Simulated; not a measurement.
Unnamed-code run on MnS (R3m, 2 atoms in the cell): self-consistent single point.

Method: PBEsol, default PAW files made with PBE (plane waves; the unnamed code).

The change in words: lattice scaled by 0.98; kpoints.mp_grid.grid: 11 11 11 → 13 13 13; scf.occupations.width: 0.1 eV → 0.05 eV. Reference geometry:
```xyz
2
Lattice="0.0000 2.4809 2.4809 2.4809 0.0000 2.4809 2.4809 2.4809 0.0000" Properties=species:S:1:pos:R:3 pbc="T T T"
Mn     0.0289     0.0289     0.0289
S      1.2404     1.2404     1.2404
```
Moments meant for the start (each program seeds them in its own way; μB, in the order of the atoms Mn S): 4.0 0.0.

Reference input (self-consistent single point, DFT, PBEsol, plane waves, default PAW files made with PBE): basis.ecutwfc = 420 eV; kpoints.mp_grid.grid = 11 11 11; hamiltonian.xc = pbesol; hamiltonian.pseudopotentials = {kind: paw} (the program's default PAW files); magnetization.spin_polarized = true; scf.occupations.method = gaussian; scf.occupations.width = 0.1 eV. This run's input differs from it in these lines:

Unnamed-code input:
```diff
@@ -2,5 +2,5 @@
   lattice:
-    - [0.000000, 2.480885, 2.480885]
-    - [2.480885, 0.000000, 2.480885]
-    - [2.480885, 2.480885, 0.000000]
+    - [0.000000, 2.431267, 2.431267]
+    - [2.431267, 0.000000, 2.431267]
+    - [2.431267, 2.431267, 0.000000]
   atoms:
@@ -12,3 +12,3 @@
   mp_grid:
-    grid: [11, 11, 11]
+    grid: [13, 13, 13]
 hamiltonian:
@@ -22,3 +22,3 @@
     method: gaussian
-    width: 0.1
+    width: 0.05
 output:
```

Output (repeated stretches shortened):

```
SCF iter   1: F=—  HF=-4752.747681 eV  |F-HF|=—  |Δ(HF+E_count)|=         —  Δρ=1.26e-1 (↑1.07e-1 ↓1.26e-1)  dr2=5.89e-1  dr2_m=3.43e0  M=2.067 μB ∫|m|=2.197 μB  β_m=0.30  ethr=2.83e-3  ⟨swp⟩=1.0  Hψ=51410  notcnv=0
Mixer restart at iter 1: flushing history
all-band conjugate gradients solve this SCF's bands
preconditioner: auto → Kerker (q_TF=auto, 2.589 Å⁻¹)
spin=Collinear: Kerker preconditioning applied to the charge; magnetization (m = ρ↑ − ρ↓) channel mixes plain (no charge-response kernel on spin).
   [... lines left out ...]
SCF iter  13: F=—  HF=-4754.322060 eV  |F-HF|=—  |Δ(HF+E_count)|=   1.03e-8  Δρ=3.37e-6 (↑3.37e-6 ↓1.18e-6)  dr2=5.25e-9  dr2_m=5.01e-10  M=-0.249 μB ∫|m|=0.264 μB  β_m=1.00  ethr=9.48e-11  ⟨swp⟩=2.6  Hψ=11350  notcnv=0  defer=911
SCF iter  14: F=-4754.322060 eV  HF=-4754.322060 eV  |F-HF|=7.76e-10  |Δ(HF+E_count)|=   1.29e-9  Δρ=1.12e-6 (↑1.12e-6 ↓8.03e-7)  dr2=9.60e-10  dr2_m=7.81e-12  M=-0.249 μB ∫|m|=0.264 μB  ethr=2.50e-11  ⟨swp⟩=6.8  Hψ=34108  notcnv=0
SCF 1 converged in 14 iterations: F = -4754.322060 eV  dr2 = 9.60e-10
WARN: the starting moments were not kept: the SCF closed with an absolute magnetisation of 2.6e-1 μB, where they sum to 4 μB in size (1 site) …
Magnetization: -0.2487 μB (10.3756 up, 10.6244 down)
   [... lines left out ...]
Absolute magnetization: 0.2636 μB (∫|ρ↑−ρ↓|, with the PAW one-centre terms)
Free energy (F): -4754.322060 eV
Fermi energy:    12.425640 eV
   [... lines left out ...]
  atom   2  S      0.51841571     0.51841571     0.51841571
--- Stress (GPa, compression-positive) ---
        5.212034       2.940105       2.940105
        2.940105       5.212034       2.940105
        2.940105       2.940105       5.212034
  P = ⅓ Tr σ = 5.2120 GPa (52.120 kbar)
  The stress holds the Pulay correction. Without it, at fixed plane waves, as pw.x and ABINIT print it: P = 5.1883 GPa
```

The run converged in 14 iterations. Against the reference run the free energy rises by 3.8 meV/atom, to which both changes contribute: the narrower smearing shrinks the entropy term −TS (from -6.2 to -1.5 meV/atom), and the compression changes the energy only a little, as the pressure changes sign between the two cells. The pressure goes from -3.99 to 5.21 GPa, the largest force goes from 0.752 to 0.898 eV/Å and the size of the net moment hardly changes (0.15 to 0.12 μB/atom).

The starting cell comes from a database of computed structures (which also holds hypothetical and non-ambient phases and stackings), without a prior relaxation at this level. Its lattice was rescaled by up to half a per cent. One atom was moved a little off its site on purpose. For this run, on top of that: lattice scaled by 0.98. The moments shrank to a small part of their start, a low-spin state that need not be the lowest. The cell is a slightly distorted zinc-blende one, collapsed to a small volume and run with one Mn atom, so antiferromagnetic order was not possible. Real MnS is a high-spin antiferromagnetic insulator with a larger lattice, and these results don't describe it. The program warned that a starting moment was not kept. With a pressure of about 5 GPa the cell is away from its equilibrium volume at this level. The unnamed code's pressure includes its estimate of the finite-basis (Pulay) stress.

Cost on one core of a shared machine: roughly 30 s.
